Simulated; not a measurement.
# CdI2 (1×1) on Bi2Se3 (1×1), started at parallel, shifted by (1/3,2/3) (CdI2 octahedral (1T); facing atoms over hollows or bridges; layers strained to one cell)

Methods: PBE+D3(BJ) (plane waves to 420 eV, PAW); PBE+D3(BJ) with spin-orbit coupling (plane waves to 420 eV, PAW); HSE06 (plane waves to 420 eV, PAW). Geometries and values that name no level are of the first. Values not marked SOC have no spin–orbit coupling. Its k-point mesh 9×9×1, Fermi–Dirac width 0.01 eV. HSE06 ran on meshes of its own (6×6×1); its edges and gaps are taken over the mesh and over extra points off it, mostly where PBE has its edges. A dipole correction is on.

The gap between facing atomic planes is 3.05 Å and the step of the vacuum level across the stack (top less bottom) comes out as -0.15 eV. The in-plane strain of CdI2 against the same sheet relaxed alone is -2.8 %, the interaction energy of the frozen layers is -18.1 meV/Å² and the interaction energy without the D3 term at this geometry is +2.9 meV/Å². The PBE gap over the mesh and listed points off it is 0.93 eV, indirect (lowest direct gap 1.12 eV) and the valence and conduction edges under the vacuum level of the lower face is 5.93 and 5.00 eV. The HSE06 gap at the same geometry is 1.45 eV. The PBE+SOC gap at the same geometry comes out as 0.41 eV. The valence and conduction offsets, upper less lower, from the shift of the potential inside the sheets is -0.25 and +1.10 eV, the pair of offsets from the separate layers' vacuum levels is -0.08 and +1.27 eV and the alignment is type I (straddling).

```yaml
crystal:
  lattice:
    - [4.12556, 0.00000, 0.00000]
    - [-2.06278, 3.57284, 0.00000]
    - [0.00000, 0.00000, 31.94000]
  atoms:
    - { symbol: Se, position: [0.33333, 0.66667, 0.28973] }
    - { symbol: Bi, position: [0.66667, 0.33333, 0.33918] }
    - { symbol: Se, position: [0.00000, 0.00000, 0.39977] }
    - { symbol: Bi, position: [0.33333, 0.66667, 0.46024] }
    - { symbol: Se, position: [0.66667, 0.33333, 0.50967] }
    - { symbol: I, position: [0.00000, 0.00000, 0.60502] }
    - { symbol: Cd, position: [0.33333, 0.66667, 0.66083] }
    - { symbol: I, position: [0.66667, 0.33333, 0.71678] }
```
